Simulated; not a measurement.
# Response to strain in Ca

The reference is Ca in the fcc (Cu type) structure (space group Fm-3m, No. 225; a = 5.569 Å; relaxed with 0.1 eV smearing). Axes: x, y, z lie along the cube axes.

Strains are applied to the cell and any free atomic positions relax; under biaxial strain the out-of-plane vector relaxes too; under stress the whole cell relaxes.

Computed with r2SCAN, PAW, 500 eV (no spin-orbit coupling), earlier PAW set.

Notes on the quantities. pressure: mean of the normal stresses, compression positive; energy relative to the base: free energy F.

```tsv
change	pressure	energy relative to the base	space group
base	0.0 GPa	0 meV/atom	Fm-3m (No. 225)
biaxial strain −3.55 %, plane normal [001], relaxed out of plane	0.5 GPa	+7.2 meV/atom	I4/mmm (No. 139)
biaxial strain −1.10 %, plane normal [001], relaxed out of plane	0.1 GPa	+0.6 meV/atom	I4/mmm (No. 139)
biaxial strain −2.06 %, plane normal [110], relaxed out of plane	0.6 GPa	+4.7 meV/atom	Immm (No. 71)
biaxial strain −2.03 %, plane normal [111], relaxed out of plane	0.7 GPa	+5.3 meV/atom	R-3m (No. 166)
isotropic strain +2.80 %	-1.3 GPa	+16 meV/atom	Fm-3m (No. 225)
uniaxial strain ε_xx = +4.10 %	-0.7 GPa	+5.1 meV/atom	I4/mmm (No. 139)
uniaxial strain ε_zz = −3.55 %	0.7 GPa	+3.8 meV/atom	I4/mmm (No. 139)
uniaxial strain ε_zz = −1.75 %	0.3 GPa	+0.9 meV/atom	I4/mmm (No. 139)
uniaxial stress, 5 GPa tension along z	–	+170 meV/atom	I4/mmm (No. 139)
```

Beyond what the load breaks, stability against distortions was not tested. Under uniaxial stress, 5 GPa tension along z the cell changed shape so far that it is another structure.
